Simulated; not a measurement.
System: rock-salt LuN. Method: PBE (plane waves, PAW).

Settings: plane-wave cutoff 500 eV, scalar-relativistic PAW data made under PBE.

Predict the surface energy of the (110) face.


- surface energy of the (110) face = 2.42 J/m²

The slab of 16 atoms is relaxed and unreconstructed.

Spin–orbit coupling is not included.

Static lattice: no zero-point or thermal effects.

The result took around 60 core-minutes (rough).
